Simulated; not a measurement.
## Mo under a change: Nb on a Mo site, symmetric start

Base system: a 12-atom supercell of Mo in the bcc (W type) structure (space group Im-3m, No. 229; a = 3.151 Å) at its relaxed geometry.

Perturbation: a neutral Nb on a Mo site, symmetric start, atoms relaxed at fixed cell.

Calculations: unnamed code, r2SCAN, PAW, cutoff 500 eV, spin-orbit coupling left out, earlier PAW set. Γ-centred 7×7×5 mesh, Fermi–Dirac width 0.05 eV.

```csv
quantity,base,changed,shift
pressure,0.3 GPa,3.2 GPa,+2.83 GPa
energy gained by relaxation,–,0.02 eV,–
largest displacement of a host atom from its site in the perfect cell,–,0.02 Å,–
mean distance from the defect site to its nearest host atoms,2.73 Å,2.74 Å,+0.01 Å
```

Final structure:

```
NbMo11
1.0
   -3.15088     3.15088     3.15088
    3.15088    -3.15088     3.15088
    4.72633     4.72633    -1.57544
Nb Mo
1 11
Direct
  0.00000   0.00000   0.00000
  0.00000   0.50000   0.00000
  0.50000   0.00000   0.00000
  0.50000   0.50000   0.00000
  0.33513   0.33513   0.33656
  0.16722   0.16722   0.66424
  0.33342   0.83352   0.33383
  0.16648   0.66658   0.66617
  0.83352   0.33342   0.33383
  0.66658   0.16648   0.66617
  0.83278   0.83278   0.33576
  0.66487   0.66487   0.66344
```

Cost of the whole job for the changed cell (relaxation, final SCF and bands): about 11 core-minutes (a rough figure).

In so small a cell the defect repeats every few ångströms: this is an ordered compound, not a dilute defect. The defect started on the symmetric site and kept its symmetry, so it may sit on a saddle. All final runs are without spin polarisation. The defect cell is not spin-polarised.
